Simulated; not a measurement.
AlCr3B4, pressure series

Take AlCr3B4 (space group Pmmm, No. 47; a = 2.903 Å, b = 2.918 Å, c = 8.039 Å; non-magnetic) as the base.

Cell and atoms are relaxed at each pressure.

Method: PBEsol, scalar-relativistic without spin-orbit coupling.

Notes on the quantities. enthalpy: H = E + PV relative to the base's energy.

```json
[
 {"case": "base", "density": "5.52 g/cm³", "enthalpy": "–"},
 {"case": "pressure −2 GPa", "density": "5.47 g/cm³", "enthalpy": "-0.11 eV/atom"},
 {"case": "pressure −1 GPa", "density": "5.50 g/cm³", "enthalpy": "-0.05 eV/atom"},
 {"case": "pressure 0.3 GPa", "density": "5.52 g/cm³", "enthalpy": "+0.02 eV/atom"},
 {"case": "pressure 0.7 GPa", "density": "5.53 g/cm³", "enthalpy": "+0.04 eV/atom"},
 {"case": "pressure 1.5 GPa", "density": "5.55 g/cm³", "enthalpy": "+0.08 eV/atom"},
 {"case": "pressure 3 GPa", "density": "5.58 g/cm³", "enthalpy": "+0.16 eV/atom"},
 {"case": "pressure 5 GPa", "density": "5.62 g/cm³", "enthalpy": "+0.26 eV/atom"},
 {"case": "pressure 7.5 GPa", "density": "5.67 g/cm³", "enthalpy": "+0.39 eV/atom"},
 {"case": "pressure 10 GPa", "density": "?", "enthalpy": "+0.52 eV/atom"}
]
```

**Question.** What belongs in the blanks?

**Answer.** 
- pressure 10 GPa, density: 5.72 g/cm³

Load acts through the strain it causes; cell and atoms are relaxed under it. No phonon test of stability was made. No other phases were tried under pressure. Seeded moments were not kept for the base. All final runs are without spin polarisation. An odd electron count without spin: AlCr3B4.
